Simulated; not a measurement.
Input:

End structure of monolayer 1H WSe2 under -2 % biaxial strain:

```yaml
crystal:
  lattice:
    - [3.25382, 0.00000, 0.00000]
    - [-1.62691, 2.81789, 0.00000]
    - [0.00000, 0.00000, 22.50000]
  atoms:
    - { symbol: W, position: [0.33333, 0.66667, 0.50000] }
    - { symbol: Se, position: [0.66667, 0.33333, 0.57567] }
    - { symbol: Se, position: [0.66667, 0.33333, 0.42433] }
```

Set-up: 3 atoms; mesh 6x6x1; 0.025 eV smearing; dipole correction on; single point; on the structure that PBE left under its start's symmetry; no spin, no spin-orbit, no U.

Question: Give the highest filled level below the top vacuum level at the level HSE06, at the PBE geometry.

Answer: 5.40 eV

Question: Estimate the gap of the slab on its k-mesh that HSE06, at the PBE geometry returns for this input.

Answer: 2.11 eV
